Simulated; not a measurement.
CsPbBr3: response to strain

The parent structure is CsPbBr3 in the cubic perovskite structure (space group Pm-3m, No. 221).

```
CELL_PARAMETERS angstrom
      6.00278     0.00000     0.00000
      0.00000     6.00278     0.00000
      0.00000     0.00000     6.00278
ATOMIC_POSITIONS crystal
  Cs 0.00000 0.00000 0.00000
  Pb 0.50000 0.50000 0.50000
  Br 0.00000 0.50000 0.50000
  Br 0.50000 0.50000 0.00000
  Br 0.50000 0.00000 0.50000
```

Cartesian axes are those of the cell as printed.

Strains are applied to the cell and any free atomic positions relax; under biaxial strain the out-of-plane vector relaxes too; under stress the whole cell relaxes.

The values are results of an electronic-structure code, PBE, PAW, cutoff 420 eV, without spin-orbit coupling, not measurements.

Notes on the quantities. pressure: mean of the normal stresses, compression positive.

| case | shortest interatomic distance | band gap | pressure |
|---|---|---|---|
| base | 300.1 pm | 1.78 eV | 0.00 GPa |
| biaxial strain +2.31 %, plane normal [111], relaxed out of plane | 302.0 pm | 1.74 eV | ___ |
| uniaxial strain ε_yy = −1.07 % | 296.9 pm | 1.72 eV | ___ |
| uniaxial strain ε_zz = +5.95 % | 300.1 pm | 1.73 eV | -0.82 GPa |
| tensor shear ε_xy = +1.06 % | 300.1 pm | ___ | 0.00 GPa |
| tensor shear ε_yz = −2.76 % | 300.1 pm | 1.71 eV | 0.01 GPa |
| tensor shear ε_xy = +1.85 % | 300.1 pm | 1.73 eV | 0.00 GPa |
| uniaxial stress, 1 GPa tension along x | ___ | 1.72 eV | – |

Question: Complete the table.

Answer: 
- biaxial strain +2.31 %, plane normal [111], relaxed out of plane, pressure: -0.30 GPa
- uniaxial strain ε_yy = −1.07 %, pressure: 0.21 GPa
- tensor shear ε_xy = +1.06 %, band gap: 1.75 eV
- uniaxial stress, 1 GPa tension along x, shortest interatomic distance: 299.0 pm

With Pb present, leaving out spin-orbit coupling can change the band edges. Beyond what the load breaks, stability against distortions was not tested. Many cubic perovskites are stable only at high temperature; tilts and polar distortions were not tested. This is not the structure that CsPbBr3 has at room temperature and ambient pressure.
